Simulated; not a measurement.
The parent structure is SrTiO3 in the cubic perovskite structure (space group Pm-3m, No. 221; a = 3.936 Å). Axes: x, y, z lie along the cube axes.

Level of theory: PBE (plane waves to 420 eV, PAW, no SOC).

Strains are applied to the cell and any free atomic positions relax; under biaxial strain the out-of-plane vector relaxes too.

One change was made to it. Results:

```tsv
quantity	base	after
energy relative to the base (free energy F)	0 meV/atom	+16 meV/atom
smallest direct gap	2.20 eV	1.94 eV
```

### Question
What was done to the base?
A. biaxial strain +2.50 %, plane normal [111], relaxed out of plane
B. biaxial strain +1.00 %, plane normal [111], relaxed out of plane
C. biaxial strain +2.00 %, plane normal [111], relaxed out of plane
D. biaxial strain +0.50 %, plane normal [111], relaxed out of plane

### Answer
A, biaxial strain +2.50 %, plane normal [111], relaxed out of plane. For comparison, the energy relative to the base in the other runs: biaxial strain +0.50 %, plane normal [111], relaxed out of plane gives +0.7 meV/atom; biaxial strain +2.00 %, plane normal [111], relaxed out of plane gives +10 meV/atom; biaxial strain +1.00 %, plane normal [111], relaxed out of plane gives +2.6 meV/atom.

Whether these cells are dynamically stable was not tested. The final runs are not spin-polarised. Many cubic perovskites are stable only at high temperature; tilts and polar distortions were not tested.

The program is an electronic-structure code.
